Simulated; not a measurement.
## Al: strain along the normal

Al (fcc, Fm-3m, 15.924 Å³/atom at rest) under an equal strain ε in the (001) plane with the normal axis free, as in a coherent film. r2SCAN in a plane-wave DFT program (PAW, default set), 500 eV, 28×28×28 Γ-centred mesh, Fermi-Dirac smearing 0.10 eV; ions are relaxed within the symmetry of each cell.

Here s stands for strain and y for normal strain.

```
strain (%)  normal strain (%)
----------  -----------------
-1.50                    1.55
-1.00                    1.06
-0.50                    0.55
0.00                     0.00
0.50                    -0.54
1.00                    -1.02
1.50                    -1.44
3.00                        ?
```

Using a straight line, estimate the missing y at s = 3.00 from the other rows, showing the fit.

Means: s 0, y 0.023. About the means, the sum of products is -7.1100 and the sum of squares of s is 7.0000; the slope is their ratio. Least squares gives y = 0.023 - 1.0157·s. Residuals (row less fit): 0.003, 0.021, 0.019, -0.023, -0.055, -0.027, 0.061; standard error 0.042 (degrees of freedom: 5). The slope, -1.02 ± 0.02, is an average over the fitted strains. The linear elastic response of the normal axis, −2C12/C11 for this plane, is the slope at zero strain, and the rows next to zero are steeper than the fit. At the withheld row, y = 0.023 - 1.0157 × 3.0 = -3.024%. The calculation gives -2.74%, 0.284% above the prediction (6.6 % of the range of y in the table). The row lies outside the fitted rows, so this is an extrapolation. From the scatter of the fitted rows alone, a prediction at this place has a standard error of 0.065%, so the miss is 4.4 times that.

One order more doesn't follow all runs of the series either: the slope changes along it. In a metal these values are sensitive to mesh and smearing; energies are taken to zero smearing, stresses follow the free energy. Rows are the converged runs of the series near zero and its far end; series whose fitted rows scatter by over a few per cent of the range, as at a crossing or softening among them, aren't shown in this form. Most that stay on the fit to the last digits aren't either.
